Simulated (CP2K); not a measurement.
CP2K run on HfC (Fm-3m, 2 atoms in the cell): self-consistent single point.

Computed with PBEsol, GPW, DZVP-MOLOPT-SR-GTH basis, GTH-PBE potentials (GTH_POTENTIALS) in CP2K.

```
HfC
1.0
    3.22188     0.00000     0.00000
    1.61094     2.79023     0.00000
    1.61094     0.93008     2.63065
Hf C
1 1
Direct
  0.00000   0.00000   0.00000
  0.50000   0.50000   0.50000
```

Reference input (self-consistent single point, DFT PBEsol, GPW, DZVP-MOLOPT-SR-GTH basis, GTH-PBE potentials (GTH_POTENTIALS)): CUTOFF = 500 Ry; REL_CUTOFF = 40 Ry; SMEAR/METHOD = FERMI_DIRAC; ELECTRONIC_TEMPERATURE = 580.23 K; KPOINTS/SCHEME = MONKHORST-PACK 7 7 7; XC_FUNCTIONAL = PBE:PBESOL; Hf/BASIS_SET = DZVP-MOLOPT-SR-GTH-q12; Hf/POTENTIAL = GTH-PBE-q12; C/BASIS_SET = DZVP-MOLOPT-SR-GTH-q4; C/POTENTIAL = GTH-PBE-q4; METHOD = GPW; EPS_DEFAULT = 1e-10. This run's input differs from it in these lines:

```diff
@@ -34,4 +34,4 @@
       &SMEAR ON
-        METHOD FERMI_DIRAC
-        ELECTRONIC_TEMPERATURE [K] 580.23
+        METHOD GAUSSIAN
+        SIGMA [eV] 0.05
       &END SMEAR
```

Output (repeated stretches shortened):

```
 SCF WAVEFUNCTION OPTIMIZATION

  Step     Update method      Time    Convergence         Total energy    Change
     1 NoMix/Diag. 0.20E+00      -     1.69571536       -55.2550197485 -5.53E+01
     2 Broy./Diag. 0.20E+00      -     0.13369769       -55.0190731488  2.36E-01
     3 Broy./Diag. 0.20E+00      -     0.09576500       -55.0877292469 -6.87E-02
     4 Broy./Diag. 0.20E+00      -     0.02324953       -54.9990534206  8.87E-02
     5 Broy./Diag. 0.20E+00      -     0.00591222       -54.9199088445  7.91E-02
     6 Broy./Diag. 0.20E+00      -     0.00175271       -54.9139712090  5.94E-03
     7 Broy./Diag. 0.20E+00      -     0.00123023       -54.9249168712 -1.09E-02
     8 Broy./Diag. 0.20E+00      -     0.00000311       -54.9273573231 -2.44E-03
     9 Broy./Diag. 0.20E+00      -     0.00000964       -54.9273987513 -4.14E-05
    10 Broy./Diag. 0.20E+00      -     0.00000002       -54.9274110080 -1.23E-05
  *** SCF run converged in    10 steps ***

  Overlap energy of the core charge distribution:               0.00000000316123
  Self energy of the core charge distribution:                -85.87366866861959
  Core Hamiltonian energy:                                     19.70122927296913
  Hartree energy:                                              19.08257502943606
  Exchange-correlation energy:                                 -7.83750906928081
  Smearing free energy correction:                             -0.00003757563709
  Fermi energy:                                                 0.43803092415229

  Total energy:                                               -54.92741100797937
  Total energy (extrapolated to sigma->0):                    -54.92739222016082

   [... lines left out ...]

 STRESS| Analytical stress tensor [bar]
 STRESS|                        x                   y                   z
 STRESS|      x        5.82070183102E+04   4.55627658206E+00   3.22336976635E+00
 STRESS|      y        4.55627658206E+00   5.82021498702E+04   1.97392117290E+00
 STRESS|      z        3.22336976635E+00   1.97392117290E+00   5.81998187913E+04
 STRESS| 1/3 Trace                                             5.82029956572E+04
```

The run converged in 10 iterations. Against the reference run the free energy rises by 1.1 meV/atom and the pressure goes from 5.93 to 5.82 GPa.

The starting cell comes from a database of computed structures (which also holds hypothetical and non-ambient phases and stackings), without a prior relaxation at this level. Its lattice was rescaled by a random factor within 2.5 % of one. Values carry the incompleteness of an atom-centred basis. The potentials were made for another functional than the one used. With a pressure of about 6 GPa the cell is away from its equilibrium volume at this level.

Cost on one core of a shared machine: roughly 60 s.
